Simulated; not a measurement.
## NiO, thickness series

The parent structure is NiO in the rock salt structure (space group Fm-3m, No. 225; a = 4.216 Å; ferromagnetic). Axes: x, y, z lie along the cube axes.

Free-standing slabs normal to the z axis with 15 Å of vacuum; in-plane cell held at bulk.

All numbers come from PBE (plane waves to 420 eV, PAW, without spin-orbit coupling).

Notes on the quantities. excess energy per area of both faces: slab less bulk energy over the cell's area: twice a surface energy (uncertain by up to 0.3 J/m²); layer's space group: with vacuum.

| variant | excess energy per area of both faces | layer's space group | largest site moment |
|---|---|---|---|
| base | – | – | 1.5 μB |
| 1 layer | 1.34 J/m² | P4/mmm (No. 123) | 1.2 μB |
| 2 layers | 1.1 J/m² | P4/nmm (No. 129) | 1.4 μB |
| 3 layers | 1.3 J/m² | P4/mmm (No. 123) | 1.3 μB |
| 4 layers | 1.2 J/m² | P4/nmm (No. 129) | 1.5 μB |
| 5 layers | 1.3 J/m² | P4/mmm (No. 123) | 1.4 μB |
| 6 layers | 1.3 J/m² | P4/nmm (No. 129) | 1.4 μB |
| 7 layers | 1.2 J/m² | P4/mmm (No. 123) | 1.4 μB |

Slab and bulk use different k-meshes, which limits the precision of the excess energy. Relaxations can't break the symmetry they start with, and stability was not tested. No Hubbard U is applied, and the spin state is the run's own (NiO ferromagnetic); such oxides and halides can in reality be antiferromagnetic insulators.

The program is a first-principles code.
